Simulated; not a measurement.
The reference is Ta in the bcc (W type) structure (space group Im-3m, No. 229; relaxed with 0.1 eV smearing).

```
CELL_PARAMETERS angstrom
     -1.66023     1.66023     1.66023
      1.66023    -1.66023     1.66023
      1.66023     1.66023    -1.66023
ATOMIC_POSITIONS crystal
  Ta 0.00000 0.00000 0.00000
```

Cartesian axes are those of the cell as printed.

Computed with DFT with PBE, PAW potentials and a 420 eV plane-wave cutoff, no spin-orbit coupling.

Base values:

- Volume per atom = 18.30 Å³
- Pressure = 0.0 GPa

It is then changed as follows: biaxial strain −1.25 %, plane normal [111], relaxed out of plane (Cartesian); in-plane vectors clamped, the third vector and the atoms free.

**Question.** What does the calculation give for the energy relative to the base, volume per atom and pressure after the change?

**Answer.** The energy rises by 5.4 meV/atom; the volume per atom decreases by 0.228 Å³ to 18.08 Å³; the pressure (mean of the normal stresses, compression positive) goes from zero to 2.5 GPa.

Whether these cells are dynamically stable was not tested. The final runs are not spin-polarised.
